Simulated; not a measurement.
## Co3Mo: magnetic orders

The parent structure is Co3Mo (space group P6_3/mmc, No. 194; weakly magnetic (sensitive to the mesh)).

```yaml
crystal:
  lattice:
    - [5.03888, 0.00000, 0.00000]
    - [-2.51944, 4.36380, 0.00000]
    - [0.00000, 0.00000, 4.02988]
  atoms:
    - { symbol: Co, position: [0.83821, 0.67642, 0.25000] }
    - { symbol: Co, position: [0.16179, 0.32358, 0.75000] }
    - { symbol: Co, position: [0.16179, 0.83821, 0.75000] }
    - { symbol: Co, position: [0.83821, 0.16179, 0.25000] }
    - { symbol: Co, position: [0.32358, 0.16179, 0.25000] }
    - { symbol: Co, position: [0.67642, 0.83821, 0.75000] }
    - { symbol: Mo, position: [0.33333, 0.66667, 0.25000] }
    - { symbol: Mo, position: [0.66667, 0.33333, 0.75000] }
```

Each order is relaxed in cell and atoms; arrows give the starting signs on the magnetic atoms.

Method: PBEsol, scalar-relativistic without spin-orbit coupling.

```csv
case,shortest interatomic distance,c/a ratio
base,4.622 bohr,0.800
"↑↓↑↓↑↓ start, q = (0, 0, 0), 8 atoms",4.622 bohr,0.800
"↑↑↑↓↓↓ start, q = (0, 0, 0), 8 atoms",4.622 bohr,0.800
non-magnetic,4.615 bohr,0.799
```

Other magnetic orders, which the real material may have, were not ruled out. Whether these cells are dynamically stable was not tested. Seeded moments were not kept for ↑↓↑↓↑↓ start, q = (0, 0, 0), 8 atoms, the base and ↑↑↑↓↓↓ start, q = (0, 0, 0), 8 atoms. Spin-polarised in the final run: ↑↓↑↓↑↓ start, q = (0, 0, 0), 8 atoms, base and ↑↑↑↓↓↓ start, q = (0, 0, 0), 8 atoms; the other runs are not.
